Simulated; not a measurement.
System: KMgH3 (Pm-3m, No. 221, 5 atoms in the cell; start mp-23737). Method: G0W0@PBEsol+SOC (plane waves, hard PAW, contour deformation, complete-basis limit, spin–orbit shift from PBEsol).

Run with largest k mesh 8×8×8 (not extrapolated in the mesh).

Cell (relaxed with PBEsol):

```yaml
crystal:
  lattice:
    - [3.97643, 0.00000, 0.00000]
    - [0.00000, 3.97643, 0.00000]
    - [0.00000, 0.00000, 3.97643]
  atoms:
    - { symbol: K, position: [0.00000, 0.00000, 0.00000] }
    - { symbol: Mg, position: [0.50000, 0.50000, 0.50000] }
    - { symbol: H, position: [0.50000, 0.00000, 0.50000] }
    - { symbol: H, position: [0.00000, 0.50000, 0.50000] }
    - { symbol: H, position: [0.50000, 0.50000, 0.00000] }
```

**Question.** Predict the band gap.

**Answer.** 
band gap: 4.70 eV

Note: spin–orbit coupling enters as the shift of the gap found with a semilocal functional.

Computed values are for the static lattice.

A start named mp-… is a Materials Project structure, which need not be a measured phase.

The program is a first-principles code.
